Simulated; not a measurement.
**PbI2 (P3m1, No. 156)**

All values below come from PBEsol (PAW).

Settings: plane-wave cutoff 500 eV, 12×12×2 k mesh (along the axes of the cell as run), gaussian smearing 0.02 eV, scalar-relativistic PAW data made under PBE.

Cell: relaxed at this level.

```
Property                                             Result
------------------------------  ---------------------------
equilibrium volume per atom                   42.23 Å³/atom
equilibrium lattice constant a                      4.540 Å
lattice parameter c                                21.293 Å
band gap                        2.17 eV (on the SCF k mesh)
```

Note: the cell comes from a level without a dispersion term, which matters for the spacing of layers, chains or molecules.

Spin–orbit coupling is not included; with these elements it can move the gap by several tenths of an eV or more.

Static lattice: no zero-point or thermal effects.

The result took roughly 30 core-minutes.

The program is a quantum-chemistry and plane-wave code.
